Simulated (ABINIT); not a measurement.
Worked example: self-consistent single point of a (001) slab of Sc (cut from a parent of space group no. 194; 2 atoms in the cell) in ABINIT.

Method: PBE, norm-conserving pseudopotentials (PseudoDojo nc-sr-05 PBE standard) (plane waves; ABINIT).

The change in words: vacuum of 30 angstrom (first run: 14 Å). Reference geometry:
```xyz
2
Lattice="3.3199 0.0000 0.0000 -1.6600 2.8751 0.0000 0.0000 0.0000 16.6429" Properties=species:S:1:pos:R:3 pbc="T T T"
Sc     1.6600     0.9584     9.6429
Sc     0.0000     1.9168     7.0000
```

Reference input (self-consistent single point, DFT, PBE, plane waves, norm-conserving pseudopotentials (PseudoDojo nc-sr-05 PBE standard)): pseudos = [Sc.upf]; ecut = 39 Ha; occopt = 3; tsmear = 0.1 eV; ngkpt = 5 5 1; nshiftk = 1; shiftk = 0 0 0; potentials = PseudoDojo nc-sr-05 PBE standard; nband = 16; kptopt = 1; nstep = 60; toldfe = 1e-09 Ha. This run's input differs from it in these lines:

```diff
@@ -7,3 +7,3 @@
         -1.6599650486    2.8751438782    0.0000000000
-         0.0000000000    0.0000000000   16.6428930000
+         0.0000000000    0.0000000000   32.6428910000
 natom 2
@@ -13,4 +13,4 @@
 xred
-         0.6666666667    0.3333333333    0.5794000000
-         0.3333333333    0.6666666667    0.4206000000
+         0.6666666667    0.3333333333    0.5404820000
+         0.3333333333    0.6666666667    0.4595180000
 ecut 39
```

Output (repeated stretches shortened):

```
--- !BeginCycle
solver: {iscf: 7, nstep: 60, nline: 4, wfoptalg: 0, }
tolerances: {toldfe: 1.00E-09, }
...

     iter   Etot(hartree)      deltaE(h)  residm     vres2
 ETOT  1  -96.437170930399    -9.644E+01 9.791E-02 5.830E+03
 ETOT  2  -96.706010451255    -2.688E-01 1.708E-02 2.961E+03
 ETOT  3  -96.731184566655    -2.517E-02 3.489E-02 1.654E+03
 ETOT  4  -96.735290680021    -4.106E-03 6.612E-03 1.141E+03
 ETOT  5  -96.735893401751    -6.027E-04 1.598E-03 9.166E+02
   [... 51 lines left out ...]
 ETOT 57  -96.738614998192    -1.057E-07 9.355E-07 3.273E+00
 ETOT 58  -96.738614969096     2.910E-08 1.117E-06 3.222E+00
 ETOT 59  -96.738614964631     4.466E-09 8.216E-07 3.232E+00
 ETOT 60  -96.738615050079    -8.545E-08 9.209E-07 3.067E+00

 Cartesian components of stress tensor (hartree/bohr^3)
  sigma(1 1)=  1.94272318E-05  sigma(3 2)=  0.00000000E+00
  sigma(2 2)=  1.94272318E-05  sigma(3 1)=  0.00000000E+00
  sigma(3 3)=  2.48320510E-05  sigma(2 1)=  2.62589755E-15
 scprqt:  WARNING -
  nstep=   60 was not enough SCF cycles to converge;
  maximum energy difference=  8.545E-08 exceeds toldfe=  1.000E-09

 ----iterations are completed or convergence reached----

 reduced coordinates (array xred) for    2 atoms
       0.666666666667      0.333333333333      0.540482000000
       0.333333333333      0.666666666667      0.459518000000
   [... lines left out ...]
 Fermi (or HOMO) energy (eV) =  -1.89297   Average Vxc (eV)=  -2.20779
   [... lines left out ...]
 prteigrs : prtvol=0 or 1, do not print more k-points.

--- !EnergyTerms
kinetic             :  3.54635620701455E+01
hartree             :  3.50423726212453E+02
xc                  : -1.61009513300153E+01
Ewald energy        :  2.74797771483758E+02
psp_core            :  2.82090526255631E-01
local_psp           : -7.46291917298178E+02
non_local_psp       :  4.69373536321375E+00
internal            : -9.67319829723673E+01
'-kT*entropy'       : -6.63207771157296E-03
total_energy        : -9.67386150500789E+01
total_energy_eV     : -2.63239158821247E+03
band_energy         : -2.16677420105628E+01
...

-Cartesian components of stress tensor (GPa)         [Pressure= -6.2457E-01 GPa]
- sigma(1 1)=  5.71568795E-01  sigma(3 2)=  0.00000000E+00
- sigma(2 2)=  5.71568795E-01  sigma(3 1)=  0.00000000E+00
- sigma(3 3)=  7.30584041E-01  sigma(2 1)=  7.72565603E-11

 Calculation completed.
```

The run ended unconverged after 60 iterations. 

The starting cell has typed, rounded lattice constants, without a prior relaxation at this level. The slab is cut from that crystal, and its faces are unrelaxed. Its lattice was rescaled by up to half a per cent.

Cost on one core of a shared machine: roughly 8 min.
